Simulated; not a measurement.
# A computed series for K2TiF6: response to strain

Consider K$_{2}$TiF$_{6}$ (space group P-3m1, No. 164; a = 5.701 Å, c = 4.603 Å).

Strains are applied to the cell and any free atomic positions relax.

The values are results of r2SCAN, spin-orbit coupling left out, not measurements. Band edges are read on a Γ-centred 7 × 7 × 7 k-mesh, so direct and indirect refer to its points; an edge between them can be missed.

Computed cases, in order: isotropic strain −5.99 %; isotropic strain −2.85 %; the unstrained base; isotropic strain +1.27 %.

Problem. Between which two neighbouring cases does the gap turn between direct and indirect?

Solution. Between isotropic strain −2.85 % (5.51 eV, direct at Γ) and the unstrained base (5.48 eV, indirect, k = (0, 0.286, -0.286) in the run's primitive reciprocal basis → Γ). The whole series: isotropic strain −5.99 %: 5.57 eV, direct at Γ; isotropic strain −2.85 %: 5.51 eV, direct at Γ; the unstrained base: 5.48 eV, indirect, k = (0, 0.286, -0.286) in the run's primitive reciprocal basis → Γ; isotropic strain +1.27 %: 5.47 eV, indirect, k = (0, 0.286, -0.286) in the run's primitive reciprocal basis → Γ.

Stability against distortions was not tested. The final runs are not spin-polarised.
